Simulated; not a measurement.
Starting geometry of a relaxation of a model of amorphous Si₂₄O₄₉Ag₂, as a machine-learned potential (CHGNet) left it. It is a model cell: composition and starting density were chosen by hand, and all elements were melted together.

```
Ag2O49Si24
1.0
   10.43358     0.00000     0.00000
    0.00000    10.43358     0.00000
    0.00000     0.00000    10.43358
Si O Ag
24 49 2
Direct
  0.88677   0.16596   0.38606
  0.53355   0.74809   0.24522
  0.79186   0.61196   0.16770
  0.50063   0.73230   0.80283
  0.17843   0.92507   0.11869
  0.46390   0.23528   0.00322
  0.10020   0.15818   0.60513
  0.25184   0.41551   0.67428
  0.26656   0.64265   0.16744
  0.17443   0.46941   0.39721
  0.75696   0.37388   0.70023
  0.01411   0.16525   0.12248
  0.62939   0.49293   0.94299
  0.43611   0.02425   0.19482
  0.23091   0.34796   0.15771
  0.51408   0.79323   0.51775
  0.48785   0.23544   0.70473
  0.86401   0.44442   0.42548
  0.90865   0.14558   0.82811
  0.36300   0.04486   0.49654
  0.74591   0.90642   0.81881
  0.97260   0.76490   0.97168
  0.21950   0.65636   0.86592
  0.78978   0.90500   0.51523
  0.15307   0.29297   0.66790
  0.27053   0.48923   0.11665
  0.21725   0.68042   0.01810
  0.77856   0.05738   0.84898
  0.24409   0.48915   0.53631
  0.23562   0.34609   0.31841
  0.11421   0.05611   0.17377
  0.54375   0.37044   0.99150
  0.19936   0.59982   0.31353
  0.89393   0.79663   0.47425
  0.51890   0.13158   0.11090
  0.54027   0.61577   0.90018
  0.42129   0.67699   0.16541
  0.21707   0.06879   0.55066
  0.72975   0.51719   0.06020
  0.32030   0.25859   0.06415
  0.52590   0.70773   0.64895
  0.96811   0.15335   0.97288
  0.38286   0.07253   0.33984
  0.22213   0.51743   0.79174
  0.79693   0.89548   0.67217
  0.34130   0.74559   0.81374
  0.90167   0.14915   0.23062
  0.68039   0.71605   0.20054
  0.39380   0.89390   0.52637
  0.59578   0.85773   0.83744
  0.45322   0.13267   0.59135
  0.02043   0.45553   0.42846
  0.71443   0.47117   0.81358
  0.52832   0.90317   0.22642
  0.64064   0.87728   0.48651
  0.46780   0.18011   0.85327
  0.92186   0.67635   0.09532
  0.20106   0.80324   0.21659
  0.06659   0.88259   0.01458
  0.84039   0.81590   0.90539
  0.80768   0.46082   0.57560
  0.50289   0.70048   0.39312
  0.63379   0.28147   0.66988
  0.05931   0.69882   0.84743
  0.86859   0.28319   0.76363
  0.80952   0.30133   0.39369
  0.39629   0.36206   0.69431
  0.82194   0.54019   0.30614
  0.01594   0.09023   0.72275
  0.08210   0.30570   0.12924
  0.01534   0.18257   0.47545
  0.32577   0.97324   0.09152
  0.81196   0.04559   0.45005
  0.05474   0.78680   0.35753
  0.98604   0.73337   0.65128
```

Computed with PBE, scalar-relativistic without spin-orbit coupling (plane waves to 420 eV, PAW). Sampling: the zone centre alone; Fermi-Dirac width 0.02 eV; no spin polarisation. The cell may change its shape at fixed volume.

Bonds are counted up to Si-Si 2.60 Å, Si-O 1.90 Å, Si-Ag 2.82 Å, O-O 1.58 Å, O-Ag 2.53 Å, Ag-Ag 3.19 Å. Two cations that share two anions don't count as bonded, nor two that share one unless they lie closer than Si-Si 2.38 Å, Si-Ag 2.74 Å, Ag-Ag 3.10 Å.

Question: What does the relaxation do?

Answer: The energy falls by 30 meV/atom in 23 steps, and the largest force component goes from 0.40 to 0.018 eV/Å. The run converged. Stress components of up to 1.2 GPa stay. Mean coordination at one set of cut-offs (metal atoms count anions alone where O, N, F or Cl are present): Si 4.04 to 4.00, O 2.08 to 2.04, Ag 2.50 to 2.00.

Question: How do the atoms move (Å, apart from the cell's own change and a common shift)?

Answer: 
| atom | dx | dy | dz |
|---|---|---|---|
| O58 | -0.20 | 0.63 | 0.51 |
| O26 | 0.69 | -0.27 | -0.11 |
| O34 | -0.60 | -0.04 | -0.17 |
| Si9 | 0.37 | -0.46 | -0.16 |
| Ag74 | -0.43 | 0.37 | 0.11 |
| O27 | -0.19 | -0.49 | 0.20 |
| O55 | -0.24 | 0.37 | 0.00 |
| O50 | 0.09 | -0.30 | 0.30 |
| O62 | -0.29 | 0.32 | 0.02 |
| O31 | 0.02 | 0.17 | -0.39 |
| Ag75 | -0.31 | -0.16 | -0.16 |
| O70 | 0.28 | 0.07 | -0.23 |
| O36 | 0.04 | -0.31 | -0.21 |
| O40 | 0.22 | -0.21 | 0.20 |
| O46 | 0.05 | -0.25 | 0.26 |
| O33 | 0.31 | -0.13 | -0.14 |
| O65 | -0.23 | -0.22 | -0.16 |
| Si16 | -0.22 | 0.26 | 0.05 |
| O63 | -0.14 | 0.30 | -0.08 |
| O53 | 0.32 | -0.06 | 0.07 |
| O49 | -0.18 | 0.15 | 0.23 |
| O42 | -0.11 | 0.27 | -0.10 |
| O52 | 0.02 | 0.01 | -0.31 |
| Si15 | 0.27 | -0.11 | -0.02 |
| O28 | -0.05 | -0.20 | 0.20 |
| O59 | 0.25 | -0.14 | 0.02 |
| O37 | 0.11 | 0.14 | -0.22 |
| O39 | -0.19 | 0.18 | 0.07 |
| Si12 | 0.11 | 0.16 | -0.17 |
| O32 | 0.19 | -0.16 | -0.06 |
| Si23 | -0.10 | -0.20 | 0.09 |
| O35 | 0.20 | -0.08 | -0.09 |
| O47 | 0.15 | 0.18 | -0.02 |
| Si24 | -0.20 | 0.07 | -0.03 |
| O41 | -0.10 | 0.19 | 0.02 |
| O54 | 0.11 | 0.03 | -0.17 |
| O51 | -0.07 | 0.17 | -0.08 |
| Si5 | -0.01 | 0.16 | 0.12 |
| O61 | 0.20 | 0.00 | 0.00 |
| Si17 | -0.12 | 0.14 | -0.08 |
| Si21 | 0.05 | -0.13 | 0.14 |
| O60 | 0.20 | -0.01 | -0.02 |
| O71 | 0.09 | 0.17 | -0.03 |
| Si4 | 0.03 | -0.16 | 0.11 |
| O69 | -0.17 | -0.04 | -0.03 |
| Si6 | 0.14 | -0.11 | -0.01 |
| O44 | -0.12 | -0.11 | 0.07 |
| Si19 | -0.16 | -0.05 | -0.03 |
| O25 | -0.05 | -0.08 | 0.13 |
| O68 | -0.14 | -0.08 | 0.02 |
| Si3 | -0.11 | 0.07 | 0.08 |
| O48 | -0.01 | 0.02 | 0.15 |
| O43 | 0.11 | -0.09 | -0.02 |
| Si2 | -0.01 | 0.13 | -0.04 |
| Si14 | 0.10 | -0.07 | -0.06 |
| O73 | 0.12 | 0.01 | 0.03 |
| O29 | -0.12 | -0.04 | 0.02 |
| Si22 | 0.12 | 0.00 | 0.03 |
| O45 | -0.12 | 0.00 | 0.02 |
| Si8 | -0.08 | -0.05 | 0.07 |
| Si18 | 0.03 | -0.07 | -0.09 |
| Si1 | 0.07 | 0.09 | 0.03 |
| Si13 | 0.08 | -0.06 | -0.04 |
| O57 | -0.03 | 0.05 | 0.09 |
| O38 | -0.07 | 0.08 | 0.01 |
| O66 | 0.04 | -0.06 | 0.07 |
| O67 | -0.10 | 0.03 | 0.01 |
| O56 | -0.08 | 0.01 | -0.05 |
| Si10 | 0.05 | -0.04 | -0.07 |
| O64 | 0.07 | -0.05 | 0.02 |
| Si20 | -0.06 | 0.05 | 0.04 |
| O72 | 0.06 | 0.01 | -0.03 |
| O30 | 0.04 | 0.01 | 0.02 |
| Si7 | -0.02 | 0.02 | 0.00 |
| Si11 | 0.02 | -0.01 | 0.00 |
